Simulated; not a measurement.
## NiO₂ (R-3m, No. 166, 3 atoms in the cell; start mp-35925): properties by level of theory

```tsv
level (code)	lattice parameter a (Å)	c axis length (Å)	bulk modulus B0 (GPa)	cohesive energy (eV/atom)	band gap (eV)
LDA	2.758	14.128	27.2	5.54	0.88
PBEsol	2.783	16.709	0.79	4.85	1.18
r²SCAN	2.774	15.344	10.5	4.32	1.60
```

Computed values are for a static lattice. The crystal itself was run without spin with LDA, PBEsol, r²SCAN; a magnetic state was not tried in these runs. Each level is taken at its own relaxed cell. The crystal is a stack of NiO₂ layers in which the oxygen atoms of neighbouring layers sit directly opposite each other across the gap (P3-type stacking). This is not the O3 stacking of delithiated LiNiO₂, which has the same space group, and it keeps the layers further apart. The layers are held together largely by van der Waals forces, and no dispersion correction was added, so the c axis and the bulk modulus mostly show how weakly each functional binds the layers. Cutoffs differ between the levels. The program's density-functional and Hartree–Fock values are scalar-relativistic unless marked +SOC, with PAW data made under PBE.

Caveats: the bulk modulus is −V dP/dV from two relaxed cells at ±2 % in volume (LDA, PBEsol, r²SCAN); the relaxation could not lower the start's symmetry, so the cell can be a saddle point above a distorted one (LDA, PBEsol, r²SCAN). The program's density-functional and Hartree–Fock values are scalar-relativistic unless marked +SOC, with PAW data made under PBE.

Free atoms are spin-polarised, in the lowest state found; at levels without +SOC their spin–orbit coupling is left out.

The computed numbers hold no vibrational or temperature effects.

A start named mp-… is a Materials Project structure, which need not be a measured phase.

The program is a quantum-chemistry and plane-wave code.
